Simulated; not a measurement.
Step 6 of a relaxation of a melt-quenched model of amorphous Si24O51La2. It is a model cell: composition and starting density were chosen by hand, and all elements were melted together.

```
CELL_PARAMETERS angstrom
     10.61673     0.39752     0.04458
      0.39752    10.07122     0.07501
      0.04458     0.07501    10.95922
ATOMIC_POSITIONS crystal
  Si 0.81243 0.97421 0.16710
  Si 0.86887 0.27266 0.18509
  Si 0.83736 0.13385 0.61517
  Si 0.19632 0.60434 0.24273
  Si 0.25749 0.70014 0.67479
  Si 0.14759 0.35372 0.12642
  Si 0.76599 0.35191 0.44232
  Si 0.52110 0.80279 0.65573
  Si 0.53244 0.93824 0.16164
  Si 0.71188 0.56456 0.12684
  Si 0.32195 0.79207 0.10647
  Si 0.65542 0.01012 0.78928
  Si 0.92435 0.96490 0.79725
  Si 0.75025 0.41604 0.94546
  Si 0.34252 0.38652 0.64352
  Si 0.44860 0.97156 0.42767
  Si 0.93130 0.92198 0.41703
  Si 0.98993 0.72982 0.61298
  Si 0.21429 0.85025 0.35324
  Si 0.12472 0.79091 0.90845
  Si 0.95943 0.72441 0.10298
  Si 0.47806 0.28384 0.39879
  Si 0.40650 0.23753 0.13347
  Si 0.51665 0.27009 0.86959
  O  0.37043 0.79828 0.68857
  O  0.44523 0.30088 0.00050
  O  0.21607 0.31982 0.67994
  O  0.18343 0.68705 0.80694
  O  0.85049 0.28483 0.32913
  O  0.06336 0.68742 0.20537
  O  0.76937 0.38917 0.11009
  O  0.62557 0.30056 0.42329
  O  0.30844 0.92059 0.44394
  O  0.58805 0.66935 0.60200
  O  0.61807 0.59913 0.23428
  O  0.89853 0.04656 0.50307
  O  0.05324 0.93537 0.87403
  O  0.07279 0.92381 0.36435
  O  0.52507 0.89992 0.30937
  O  0.01171 0.28803 0.14675
  O  0.91878 0.84078 0.70501
  O  0.17353 0.44826 0.24774
  O  0.22855 0.68553 0.36741
  O  0.54551 0.10833 0.85371
  O  0.92593 0.88514 0.10250
  O  0.78679 0.97951 0.86973
  O  0.59352 0.86982 0.76772
  O  0.25503 0.22807 0.13913
  O  0.88507 0.40241 0.88818
  O  0.97878 0.58174 0.65491
  O  0.46694 0.82751 0.08317
  O  0.44575 0.12904 0.41557
  O  0.30787 0.63647 0.14358
  O  0.45134 0.34214 0.74975
  O  0.15124 0.43113 0.99979
  O  0.31286 0.55097 0.64624
  O  0.01904 0.69722 0.96784
  O  0.24256 0.83251 0.98584
  O  0.67530 0.56051 0.98132
  O  0.83994 0.64249 0.14015
  O  0.45050 0.32022 0.25320
  O  0.26298 0.88721 0.21549
  O  0.47348 0.08738 0.14023
  O  0.82280 0.13094 0.13954
  O  0.65798 0.32090 0.88209
  O  0.82023 0.93123 0.31322
  O  0.70221 0.08031 0.66091
  O  0.91275 0.77609 0.48237
  O  0.93752 0.10900 0.72753
  O  0.77725 0.50737 0.44097
  O  0.53344 0.91275 0.54074
  O  0.82163 0.28681 0.57105
  O  0.67957 0.92636 0.12094
  O  0.39636 0.36552 0.50266
  O  0.14025 0.76565 0.59000
  La 0.07473 0.44092 0.80190
  La 0.68367 0.70377 0.41728
```

Level of theory: PBE, scalar-relativistic without spin-orbit coupling (plane waves to 420 eV, PAW). Sampling: the zone centre alone; Fermi-Dirac width 0.02 eV; no spin polarisation.

Problem. Give the forces on the atoms.

Solution. 
```tsv
atom	Fx	Fy	Fz
Si1	0.03	0.00	-0.03
Si2	-0.05	-0.02	0.01
Si3	-0.07	0.02	0.09
Si4	-0.08	0.04	-0.06
Si5	0.12	-0.07	-0.05
Si6	-0.08	-0.02	-0.02
Si7	0.03	-0.03	0.04
Si8	0.03	0.07	-0.03
Si9	0.08	0.03	-0.02
Si10	0.02	-0.08	-0.04
Si11	0.05	0.00	-0.01
Si12	0.03	0.05	0.00
Si13	-0.11	0.10	0.03
Si14	0.06	-0.02	-0.29
Si15	0.07	-0.01	0.12
Si16	0.10	-0.03	0.12
Si17	0.03	0.09	0.03
Si18	-0.08	0.09	0.06
Si19	-0.09	0.03	-0.04
Si20	-0.07	0.08	0.06
Si21	-0.14	0.02	0.00
Si22	0.06	0.01	-0.05
Si23	0.04	0.07	-0.04
Si24	0.06	-0.03	-0.16
O25	-0.09	-0.03	0.01
O26	-0.05	-0.03	0.13
O27	0.08	-0.04	-0.07
O28	0.02	0.03	-0.05
O29	0.00	0.04	0.02
O30	0.04	-0.02	0.04
O31	0.02	0.04	0.12
O32	-0.03	-0.02	0.00
O33	-0.09	-0.05	0.02
O34	0.14	-0.01	-0.22
O35	0.02	0.15	0.16
O36	-0.05	-0.07	-0.09
O37	0.08	-0.07	0.00
O38	0.09	0.01	-0.01
O39	-0.06	0.03	-0.04
O40	0.09	0.03	0.02
O41	0.08	-0.11	-0.08
O42	0.02	0.00	0.01
O43	0.02	0.02	-0.02
O44	-0.01	0.01	-0.02
O45	-0.01	-0.02	0.00
O46	0.01	-0.01	-0.03
O47	-0.05	0.00	-0.04
O48	-0.04	0.02	0.00
O49	0.09	0.02	-0.01
O50	0.03	0.03	0.01
O51	-0.05	0.01	0.00
O52	0.02	0.01	0.03
O53	0.00	-0.04	0.00
O54	-0.08	0.02	-0.07
O55	0.06	-0.03	0.08
O56	-0.02	0.00	0.01
O57	0.03	-0.07	0.06
O58	0.00	-0.04	0.00
O59	-0.01	0.08	0.11
O60	0.04	0.03	-0.02
O61	-0.02	-0.03	0.01
O62	0.01	0.00	0.05
O63	0.01	-0.02	0.03
O64	0.02	0.02	0.03
O65	-0.09	-0.03	0.04
O66	-0.05	-0.02	-0.06
O67	0.02	-0.04	0.00
O68	0.04	-0.04	0.06
O69	-0.01	-0.03	0.02
O70	-0.02	0.14	-0.05
O71	0.03	0.08	-0.10
O72	0.01	0.04	-0.05
O73	-0.05	0.01	0.05
O74	-0.05	-0.01	0.02
O75	-0.04	0.03	-0.04
La76	-0.16	0.00	0.05
La77	-0.02	-0.40	0.15
```
(forces in eV/Å)
